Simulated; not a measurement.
Consider the energy of one form of Si(GeN2)2 over another. The value is E(A) − E(B), in meV per atom.

A: Si(GeN2)2 (Imma), 14 atoms in the cell; this is a structure built by hand that this text hasn't matched to a measured one, k-point mesh 8×8×8 on the run's own vectors.
```yaml
crystal:
  lattice:
    - [-2.88262, -2.86822, 4.06973]
    - [-2.88262, 2.86822, 4.06973]
    - [-5.76524, 0.00000, 0.00000]
  atoms:
    - { symbol: Ge, position: [0.00000, 0.50000, 0.50000] }
    - { symbol: Si, position: [0.00000, 0.00000, 0.00000] }
    - { symbol: Ge, position: [0.00000, 0.50000, 0.00000] }
    - { symbol: Si, position: [0.50000, 0.50000, 0.00000] }
    - { symbol: Ge, position: [0.37776, 0.87776, 0.37224] }
    - { symbol: Ge, position: [0.62224, 0.12224, 0.62776] }
    - { symbol: N, position: [0.75448, 0.25448, 0.21984] }
    - { symbol: N, position: [0.74784, 0.71942, 0.76637] }
    - { symbol: N, position: [0.75448, 0.25448, 0.77120] }
    - { symbol: N, position: [0.21942, 0.24784, 0.76637] }
    - { symbol: N, position: [0.24552, 0.74552, 0.78016] }
    - { symbol: N, position: [0.25216, 0.28058, 0.23363] }
    - { symbol: N, position: [0.24552, 0.74552, 0.22880] }
    - { symbol: N, position: [0.78058, 0.75216, 0.23363] }
```

B: Si(GeN2)2 (spinel, Fd-3m), 14 atoms in the cell; this is a structure built by hand that this text hasn't matched to a measured one, k-point mesh 8×8×8 on the run's own vectors.
```
CELL_PARAMETERS angstrom
      0.00000     4.06934     4.06934
      4.06934     0.00000     4.06934
      4.06934     4.06934     0.00000
ATOMIC_POSITIONS crystal
  Ge 0.12500 0.12500 0.12500
  Ge 0.12500 0.62500 0.12500
  Ge 0.12500 0.12500 0.62500
  Ge 0.62500 0.12500 0.12500
  Si 0.75000 0.75000 0.75000
  Si 0.50000 0.50000 0.50000
  N  0.37154 0.37154 0.37154
  N  0.37154 0.88537 0.37154
  N  0.37154 0.37154 0.88537
  N  0.88537 0.37154 0.37154
  N  0.87846 0.87846 0.87846
  N  0.87846 0.36463 0.87846
  N  0.87846 0.87846 0.36463
  N  0.36463 0.87846 0.87846
```

All numbers come from an electronic-structure code, plane waves with PAW, the program's default PAW set, cutoff 420 eV. The structures are at rest with PBE; other levels are single points on them. HSE06 runs on coarser k-point meshes, mended by the PBE difference between the two meshes. Neutral cells; Fermi-Dirac smearing of at most 0.05 eV in the solids, energies taken to zero width. The lattices are those relaxed with PBE, so at other levels the solids can be strained, which adds to the spread. A dispersion term (D3(BJ), or D4 for r2SCAN) was computed beside these levels and is taken off wherever the name lacks it. No zero-point or thermal terms. Cells are local rest points, mostly with their start's symmetry. No phonons were computed, so the higher form may be unstable once its symmetry is let go.

Q: What is the computed value (PBE)?

A: -88 meV/atom for A less B, so Si(GeN2)2 (Imma) (A) lies lower.

Q: How does the value move with the functional?

A: 
```tsv
Method	value (meV/atom)	less PBE
HSE06	-95	-7
```

The levels shown span 7 meV/atom, from HSE06 (-95) to PBE (-88).
